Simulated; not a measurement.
Consider HfS2 in the CdI2 type structure (space group P-3m1, No. 164; a = 3.606 Å, c = 5.768 Å; layered, stacked along the Cartesian z axis). Axes: x lies along a and z along c of the hexagonal cell.

Calculations: plane-wave PAW DFT at the PBE-D3(BJ) level (unnamed code 420 eV), without spin-orbit coupling.

Modification: uniaxial strain ε_xx = +1.00 %, all other strain components held at zero, atoms relaxed at fixed cell.

**Question.** Predict the stress tensor and what it implies for the stiffness.

**Answer.** Stress of the strained cell less that of the base (GPa, compression positive):
```
  -1.40    0.00    0.00
   0.00   -0.24    0.06
   0.00    0.06   -0.06
```

Then −Δσ_ii/ε with ε = 0.0100 gives relaxed-ion elastic constants: C11 ≈ 140 GPa.

Stability against distortions was not tested.
